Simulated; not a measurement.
System: B20 (FeSi-type) FeGe. Method: r²SCAN+rVV10 (plane waves, PAW).

Numerical settings: plane-wave cutoff 560 eV, 12×12×12 k mesh, Fermi–Dirac smearing 0.05 eV, spin-polarised with parallel moments, scalar-relativistic PAW data made under PBE.

The cell is scaled about its equilibrium volume:

Shape and atoms are relaxed at each volume.

| V (Å³/atom) | P (GPa) | moment (μB per cell of 8 atoms) |
|---|---|---|
| 12.459 | 2.52 | 6.63 |
| 12.718 | 2.09 | 7.55 |
| 12.978 | 0.02 | 7.89 |
| 13.237 | -2.41 | 8.06 |
| 13.497 | -4.42 | 8.25 |

Note: the collinear magnetic order is the start's and need not be the measured one; the bulk modulus comes from volumes at which shape and atoms were relaxed.
